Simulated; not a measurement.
F on the unreconstructed (001) surface of TiAl3 (top plane 2 Al), one in a 1x1 cell, energies for each (14.8 Å²). Energies are against ½ F2(g), without zero-point or thermal terms; each row is named by its start. Heights are over the mean of the top host atoms, of which the one under F can be pulled outwards.

These are PBE (plane waves to 420 eV, PAW) values and carry that method's errors.

Model: 10-atom slab plus F, 8.4 Å thick at the start under the adsorbate (thin: gaps and levels are the slab's own), 8x8x1 mesh, Fermi-Dirac 0.1 eV, dipole correction, 4 atoms held, the rest relaxed; held to the start's symmetry, so lower structures may exist; no spin, no spin-orbit, no U, no dispersion correction.

More negative is more strongly bound.

```
starting site                                                                           E_ads (eV)  height (Å)  nearest host atom (Å)                     bonded to  Δ work function (eV)  lateral drift (Å)
--------------------------------------------------------------------------------------  ----------  ----------  ---------------------  ----------------------------  --------------------  -----------------
top Al                                                                                       -3.87        1.82                Al 1.69                            Al            (withheld)                0.0
hollow Al-Al-Al-Al over Ti at depth 2.0 Å                                                    -3.01        1.39                Al 2.37                   4 Al (long)                  1.13                0.0
hollow Al-Al-Al-Al over Al at depth 2.1 Å                                                    -3.25        1.31                Al 2.33                   4 Al (long)                 -0.22                0.0
bridge Al-Al (span 2.7 Å)                                                               (withheld)        1.36                Al 1.92                          2 Al                  0.34                0.0
```

Q: What belongs in the gaps?

A: 
- top Al, Δ work function (eV): 2.52
- bridge Al-Al (span 2.7 Å), E_ads (eV): -4.03
